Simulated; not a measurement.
A computed series for MgSe: response to strain

Take MgSe in the rock salt structure (space group Fm-3m, No. 225; a = 5.472 Å) as the base. Axes: x, y, z lie along the cube axes.

Strains are applied to the cell and any free atomic positions relax.

Calculations: r2SCAN, without spin-orbit coupling.

Candidates:
(a) tensor shear ε_xy = +0.29 %
(b) tensor shear ε_xy = +1.71 %
(c) tensor shear ε_xy = +1.43 %
(d) tensor shear ε_xy = +1.14 %

Before the change:

Band gap: 2.48 eV

Q: Order them by band gap, lowest first.

A: (b) tensor shear ε_xy = +1.71 % (2.27 eV), (c) tensor shear ε_xy = +1.43 % (2.31 eV), (d) tensor shear ε_xy = +1.14 % (2.35 eV), (a) tensor shear ε_xy = +0.29 % (2.45 eV)

No phonon test of stability was made.
